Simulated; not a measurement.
Method: PBE (plane waves to 420 eV, PAW).

Host crystal: rock-salt ZrC, a metal or without a clear band gap (PBE).

Planar average of the electrostatic potential across the slab, in eV from the Fermi level, for Cl on the 1x1 (100) surface of rock-salt ZrC (cut with top plane C + Zr), one in a 2x2 cell, started at the site 'bridge C-Zr (span 2.4 Å)':

(z (Å), V (eV)): (5.30, 4.01); (5.59, 4.01); (5.89, 4.01); (6.18, 4.01); (6.48, 4.00); (6.77, 3.99); (7.07, 3.96); (7.36, 3.89); (7.66, 3.77); (7.95, 3.51); (8.24, 2.98); (8.54, 1.87); (8.83, -0.51); (9.13, -5.89); (9.42, -14.59); (9.72, -19.96); (10.01, -17.35); (10.31, -9.70); (10.60, -3.29); (10.89, -0.83); (11.19, -2.08); (11.48, -7.72); (11.78, -16.21); (12.07, -20.46); (12.37, -16.53); (12.66, -8.27); (12.96, -2.34); (13.25, -0.52); (13.54, -2.11); (13.84, -7.90); (14.13, -16.29); (14.43, -20.43); (14.72, -16.39); (15.02, -7.99); (15.31, -2.08); (15.61, -0.43); (15.90, -2.40); (16.19, -8.60); (16.49, -16.76); (16.78, -19.95); (17.08, -15.22); (17.37, -7.08); (17.67, -1.36); (17.96, 1.65); (18.26, 3.18); (18.55, 3.78); (18.84, 3.41); (19.14, 2.86); (19.43, 2.83); (19.73, 3.48); (20.02, 4.59); (20.32, 5.41); (20.61, 5.71); (20.91, 5.82); (21.20, 5.86); (21.49, 5.87); (21.79, 5.88); (22.08, 5.88); (22.38, 5.88); (22.67, 5.88); (22.97, 5.88); (23.26, 5.88); (23.56, 5.88); (23.85, 5.88)

Set-up: 33 atoms, 7.0 Å thick at the start under the adsorbate (thin: gaps and levels are the slab's own); mesh 4x4x1; 0.1 eV smearing; dipole correction on; 16 atoms held, the rest relaxed; start symmetry kept, larger cells not searched; no spin, no spin-orbit, no U, no dispersion correction. At the end it is bonded to Zr. In PBE it is, or lies within 0.03 eV of, the lowest of the starts that converged.

### Question
The surface cell has an area of 44.35 Å². What dipole along the normal does the step between the two vacuum levels imply?

### Answer
the top vacuum level lies 1.87 eV above the bottom one; p = −ε₀ A ΔV (ε₀ = 0.005526 e/(V·Å)) gives -0.46 e·Å a cell.
